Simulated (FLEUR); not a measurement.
# Equation of state of wurtzite BN (space group 186): energy against volume (FLEUR, PBE)

```
BN
1.0
    2.50466     0.00000     0.00000
   -1.25233     2.16910     0.00000
    0.00000     0.00000     4.14496
B N
2 2
Direct
  0.33333   0.66667   0.00000
  0.66667   0.33333   0.50000
  0.33333   0.66667   0.37500
  0.66667   0.33333   0.87500
```

Method of the run: PBE, all-electron FLAPW (FLEUR), scalar-relativistic valence (FLEUR). Settings: Kmax = 5.02 1/bohr; GmaxXC = 20.1 1/bohr; xcFunctional = pbe; jspins = 1; l_soc = F; mode = hist; fermiSmearingEnergy = 0.00036749 Htr; mesh (inpgen div1-3) = 15 15 8; inpgen gamma flag = true; Gmax = 20.1 1/bohr; numbands = 0; maxIterBroyd = 15; imix = Anderson; alpha = 0.05; precondParam = 0; minDistance = 1e-05 me/bohr^3. The cell above is the first row's. The rows scale it uniformly. In all rows fractional positions and the k mesh are held. E is the free energy at the stated smearing, counted from the lowest row.

| V (Å^3/atom) | E (meV/atom) |
|---|---|
| 5.630 | ? |
| 5.752 | 10.64 |
| 5.875 | 2.11 |
| 5.997 | 0.00 |
| 6.119 | 3.54 |
| 6.242 | 12.49 |
| 6.364 | 26.13 |
| 6.486 | 44.01 |
| 6.609 | 65.92 |

Problem. Fit E against V with the third-order Birch-Murnaghan form, a cubic in V^(-2/3), and predict the withheld value at V = 5.630.

Solution. With u = V^(-2/3) - 0.297, the rows have u = 0.014497, 0.010134, 0.005954, 0.001914, -0.002026, -0.005808, -0.009471, -0.013049. Least squares gives E = 7.257 - 2245.56·u + 171839·u² - 53733·u³. Residuals (row less fit): -0.014, 0.018, 0.033, -0.048, -0.022, 0.024, 0.026, -0.019; standard error 0.039 (degrees of freedom: 4). Its minimum lies at u = 0.006554, so V0 = (0.303554)^(-3/2) = 5.979. There d²E/du² = 341600 and d³E/du³ = -322400, so B0 = (4/9) × 5.979^(-7/3) × 341600 × 0.160218 = 375 GPa (the last factor turns the table's units into GPa), and B0' = 4 + (2/3) × 0.303554 × (-322400)/341600 = 3.8. At the withheld row, u = 0.018981, so E = 7.257 - 2245.56 × 0.018981 + 171839 × 0.018981² - 53733 × 0.018981³ = 26.176 meV/atom. The calculation gives 26.16 meV/atom, 0.016 meV/atom below the prediction (under 0.05 % of the range of E in the table). The row lies outside the fitted rows, so this is an extrapolation. From the scatter of the fitted rows alone, a prediction at this place has a standard error of 0.114 meV/atom, so the miss is 0.1 times that.

Carrying the step between the two nearest rows on in a straight line would have given 19.10, off by 7.06; series whose last step already gives the withheld value aren't shown. The scan was laid around a cell of about the measured size, scaled by a guess for this functional; axis ratios and inner coordinates come from that cell. This is a metastable polymorph. The runs keep the symmetry of the cell, so they don't test it for distortions. Values depend on the basis (sphere radii, cutoffs, local orbitals), which need not be converged. The shape of the cell and the inner coordinates aren't relaxed, so V0 and B0 belong to this uniform scaling; a relaxed crystal lies no higher in energy and is usually softer. Cutoffs and mesh are single choices, not tested for convergence of this quantity. Series with a scatter that would blur these digits, or in which a gap closes, are not shown. Nor are scans whose minimum lies at an end fitted in this form.
